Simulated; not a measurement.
One structure in several materials: (110) film, 2 layers, bare. Model cells with vacuum, each cut from its own PBE crystal and relaxed in the symmetry of the start; in-plane lattice held, smallest surface cell. Spin was allowed only where a name says so.

Candidates: Na (bcc); Nb (bcc), spin-polarised, net moment 0.0 μB; Fe (bcc), spin-polarised, net moment 5.3 μB; W (bcc), spin-polarised, net moment 0.0 μB. Spin-orbit coupling is left out.

**Question.** Order them by work function (lowest first) at the level the program with PBE.

**Answer.** Na (bcc) (3.0 eV), Nb (bcc), spin-polarised, net moment 0.0 μB (4.4 eV), W (bcc), spin-polarised, net moment 0.0 μB (4.6 eV), Fe (bcc), spin-polarised, net moment 5.3 μB (4.8 eV)
